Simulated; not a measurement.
The work function (top / bottom face where they differ) in a series of structures.

Cell A: a slab of Ni (fcc, Fm-3m) cut along (111), 18 atoms, hexagonal cell of 4.31 Å (16.1 Å²), symmetry P31m within 0.02 Å, 10.5 Å thick under 17 Å of vacuum, in-plane vectors held at the crystal's; planes from bottom to top: Ni3 × 5 | Ni2Au; added, foreign or displaced atoms, within the top plane, in place of a Ni and buckled outward: Au bound to 9 Ni at 2.53–2.83 Å; spin state with PBE: parallel moments, net moment 10.9 μB a cell, k-point mesh 12×12×1.
```
CELL_PARAMETERS angstrom
      4.31206     0.00000     0.00000
      2.15603     3.73435     0.00000
      0.00000     0.00000    27.16385
ATOMIC_POSITIONS crystal
  Ni 0.33330 0.00000 0.29679
  Ni 0.00000 0.33311 0.37061
  Ni 0.00000 0.00000 0.44564
  Ni 0.33380 0.00000 0.52021
  Ni 0.00000 0.33186 0.59475
  Au 0.00000 0.00000 0.68461
  Ni 0.66670 0.33330 0.29679
  Ni 0.33311 0.66689 0.37061
  Ni 0.33333 0.33333 0.44526
  Ni 0.66620 0.33380 0.52021
  Ni 0.33186 0.66814 0.59475
  Ni 0.33333 0.33333 0.66880
  Ni 0.00000 0.66670 0.29679
  Ni 0.66689 0.00000 0.37061
  Ni 0.66667 0.66667 0.44526
  Ni 0.00000 0.66620 0.52021
  Ni 0.66814 0.00000 0.59475
  Ni 0.66667 0.66667 0.66880
```

Cell B: a slab of Ni (fcc, Fm-3m) cut along (111), 20 atoms, hexagonal cell of 4.31 Å (16.1 Å²), symmetry P3 within 0.02 Å, 13.2 Å thick under 16 Å of vacuum, in-plane vectors held at the crystal's; planes from bottom to top: Ni3 × 5 | Ni2Au | C | O; added, foreign or displaced atoms, above the top plane and within the planes: Au bound to 9 Ni at 2.50–2.78 Å; CO bound through C to 1 Ni at 1.76 Å; spin state with PBE: parallel moments, net moment 10.2 μB a cell, k-point mesh 12×12×1.
```
CELL_PARAMETERS angstrom
      4.31206     0.00000     0.00000
      2.15603     3.73435     0.00000
      0.00000     0.00000    29.09428
ATOMIC_POSITIONS crystal
  Ni 0.33329 0.99993 0.27650
  Ni 0.00008 0.33316 0.34541
  Ni 0.00000 0.00000 0.41542
  Ni 0.33357 0.00057 0.48505
  Ni 0.00288 0.33246 0.55464
  Au 0.00000 0.00000 0.63643
  Ni 0.66678 0.33329 0.27650
  Ni 0.33316 0.66676 0.34541
  Ni 0.33333 0.33333 0.41510
  Ni 0.66586 0.33357 0.48505
  Ni 0.33246 0.66466 0.55464
  Ni 0.33333 0.33333 0.62970
  Ni 0.99993 0.66678 0.27650
  Ni 0.66676 0.00008 0.34541
  Ni 0.66667 0.66667 0.41511
  Ni 0.00057 0.66586 0.48505
  Ni 0.66466 0.00288 0.55464
  Ni 0.66667 0.66667 0.62199
  C  0.33333 0.33333 0.69006
  O  0.33333 0.33333 0.72974
```

All numbers come from an electronic-structure code, plane waves with PAW, the program's default PAW set, cutoff 420 eV. The structures are at rest with PBE, within the held lattices. Neutral cells; Fermi-Dirac smearing of at most 0.10 eV in the solids, energies taken to zero width. Larger cells are relaxed from a start prepared with the learned potential CHGNet till forces fall under 0.03 eV/Å, which some starts already meet. Cells are local rest points, mostly with their start's symmetry. The runs are scalar-relativistic, without spin-orbit coupling. No Hubbard U is applied. No search over spin orders was made beyond those shown. Values are for these cell sizes. A dispersion term ran beside these levels; it doesn't touch the electrons. Vacuum level less Fermi level; the slabs are metallic.

### Question
Give the work function (top / bottom face where they differ) (eV) at the level PBE, cell by cell.

### Answer
| cell | PBE |
|---|---|
| A | 5.30 / 5.06 |
| B | 5.56 / 5.06 |

With PBE the top face's value of B exceeds that of A by 0.26 eV.
